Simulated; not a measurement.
# SnSe (Cmcm, No. 63, 4 atoms in the cell; start COD 9008296; cell measured at 825 K): smallest direct gap on the k points sampled by level of theory

No measured value is used here.

| level (code) | value (eV) | cell (Å³/atom) |
|---|---|---|
| PBEsol | 0.14 | 25.51 |
| r²SCAN | 0.70 | 27.35 |
| r²SCAN+rVV10 | 0.58 | 26.46 |

At these levels the smallest gap is indirect and lower: PBEsol 0.02, r²SCAN 0.42, r²SCAN+rVV10 0.29 eV. Computed values are for a static lattice held in the symmetry of the high-temperature Cmcm phase; at room temperature SnSe is Pnma. Spin–orbit coupling is included only where a level's name says +SOC; with heavier elements it mostly lowers gaps and can invert bands. Values are at the level's own equilibrium cell. Cutoffs differ between the levels. The program's density-functional and Hartree–Fock values are scalar-relativistic unless marked +SOC, with PAW data made under PBE.

The program is a first-principles code.
